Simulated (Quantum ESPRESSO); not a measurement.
Quantum ESPRESSO run on Re (P-1, 2 atoms in the cell): self-consistent single point.

Method of the run: rVV10, SSSP 1.1.2 efficiency (PBE) pseudopotentials (plane waves; Quantum ESPRESSO).

```yaml
crystal:
  lattice:
    - [2.76534, 0.00000, 0.00000]
    - [-1.38267, 2.39486, 0.00000]
    - [0.00000, 0.00000, 4.47358]
  atoms:
    - { symbol: Re, position: [0.31653, 0.66728, 0.26108] }
    - { symbol: Re, position: [0.68347, 0.33272, 0.73893] }
```

Reference input (self-consistent single point, DFT, LDA (PZ), plane waves, GBRV 1.5 ultrasoft (LDA) pseudopotentials): ecutwfc = 40 Ry; ecutrho = 320 Ry; occupations = smearing; smearing = fd; degauss = 0.0073499 Ry; potentials = {Re: re_lda_v1.2.uspp.F.UPF}; K_POINTS = automatic 12 12 6 0 0 0; conv_thr = 1e-11 Ry. This run's input differs from it in these lines:

```diff
@@ -18,2 +18,3 @@
  degauss = 0.0073499
+ input_dft = 'rvv10'
 /
@@ -23,3 +24,3 @@
 ATOMIC_SPECIES
-Re   186.2070  re_lda_v1.2.uspp.F.UPF
+Re   186.2070  Re_pbe_v1.2.uspp.F.UPF
 ATOMIC_POSITIONS {crystal}
```

Output (repeated stretches shortened):

```
     Self-consistent Calculation

     iteration #  1     ecut=    40.00 Ry     beta= 0.70

---- Real-time Memory Report at c_bands before calling an iterative solver
           223 MiB given to the printing process from OS
           131 MiB allocation reported by mallinfo(arena+hblkhd)
------------------

     negative rho (up, down):  2.734E-01 0.000E+00

     ----------------------------------------------------------------

     Non-local correlation energy =              0.248576746948648

     ----------------------------------------------------------------

     total energy              =    -381.48075932 Ry
   [... lines left out ...]

     total energy              =    -381.56699828 Ry
     estimated scf accuracy    <          1.0E-11 Ry

     iteration # 11     ecut=    40.00 Ry     beta= 0.70

---- Real-time Memory Report at c_bands before calling an iterative solver
           340 MiB given to the printing process from OS
           141 MiB allocation reported by mallinfo(arena+hblkhd)
------------------

     negative rho (up, down):  2.696E-01 0.000E+00

     ----------------------------------------------------------------

     Non-local correlation energy =              0.250505403326979

     ----------------------------------------------------------------
     End of self-consistent calculation

     the Fermi energy is    24.3792 ev

!    total energy              =    -381.56699828 Ry
     estimated scf accuracy    <          2.9E-14 Ry
     smearing contrib. (-TS)   =      -0.00367867 Ry
     internal energy E=F+TS    =    -381.56331961 Ry

     convergence has been achieved in  11 iterations

     negative rho (up, down):  2.696E-01 0.000E+00

     ----------------------------------------------------------------

     Non-local correlation energy =              0.250505403326979

     ----------------------------------------------------------------

     Forces acting on atoms (cartesian axes, Ry/au):

     atom    1 type  1   force =     0.01953427    0.00011039   -0.03260656
     atom    2 type  1   force =    -0.01953427   -0.00011039    0.03260656

   [... lines left out ...]
     Total force =     0.053755     Total SCF correction =     0.000001
   [... lines left out ...]

     ----------------------------------------------------------------

          total   stress  (Ry/bohr**3)                   (kbar)     P=      122.65
   0.00077422   0.00012636  -0.00014733          113.89       18.59      -21.67
   0.00012636   0.00082491  -0.00000022           18.59      121.35       -0.03
  -0.00014733  -0.00000022   0.00090224          -21.67       -0.03      132.72

   JOB DONE.
```

The run converged in 11 iterations. Against the reference run the pressure goes from -10.81 to 12.27 GPa and the largest force goes from 0.643 to 0.977 eV/Å. The functional and the potential change together, and convergence with the cutoffs and the density grid was not tested, so the jump in the force, which is almost all along z, should not be read as an effect of the functional.

The starting cell comes from a database of computed structures (which also holds hypothetical and non-ambient phases and stackings), without a prior relaxation at this level. Its atoms were displaced at random from the sites of space group no. 194. Spin polarisation is off. With a pressure of about 12 GPa the cell is away from its equilibrium volume at this level.

Cost on one core of a shared machine: roughly 90 s.
